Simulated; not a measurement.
What x(Ga) = 0.25, 8 atoms, Amm2 does to AlN

Start from AlN in the zinc blende structure (space group F-43m, No. 216; a = 4.4025 Å).

The other end (x = 1) is GaN in the zinc blende structure (space group F-43m, No. 216): 11.77 Å³/atom, gap 1.54 eV; this end may not be an ambient phase.

Perturbation: a fraction x = 0.25 of the Al sites is given to Ga, ordered in a cell of 8 atoms (starting symmetry Amm2) and fully relaxed.

The values are results of PBE (plane waves to 420 eV, PAW, no spin-orbit coupling), earlier PAW set, not measurements. Settings: 11×7×7 k-points, 0.05 eV Fermi–Dirac smearing, for the changed cell.

- Volume per atom = 10.93 Å³ (base 10.67 Å³)
- Density = 3.92 g/cm³ (base 3.19 g/cm³)
- Shortest interatomic distance = 1.895 Å (base 1.906 Å)
- Band gap = 3.15 eV (base 3.31 eV)
- Gap character (in this cell's own zone, which can be folded) = direct at Γ
- Electron mass = 0.26 mₑ along a, 0.24 mₑ along b, 0.36 mₑ along c (at Γ) (base 0.53 mₑ along k, 0.33 mₑ across (at X))
- Valence-band top at Γ (three highest levels, from the VBM) = 0.00, -0.08, -0.12 eV (base 0.00, 0.00, 0.00 eV)
- Mixing energy = +3 meV/atom
- Deviation of the volume from the linear (Vegard-type) interpolation = -0.1 %
- Bowing parameter b of this ordering, from Eg = [1−x] Eg[0] + x Eg[1] − b x [1−x] = -1.5 eV
- Mean first-shell distances = Al–N 1.910 Å (end compound 1.906 Å), Ga–N 1.960 Å (end compound 1.970 Å)

Each cell is one ordered arrangement of few atoms, which overstates ordering effects compared with a random alloy. Masses are band curvatures over ±0.01 Å⁻¹ around the edge. Along k means along the line from Γ to the band edge. Whether these cells are dynamically stable was not tested. This is not the structure that AlN has at room temperature and ambient pressure. This is not the structure that GaN has at room temperature and ambient pressure. Labels are those of the standard path for the cell's own space group.

The program is a quantum-chemistry and plane-wave code.
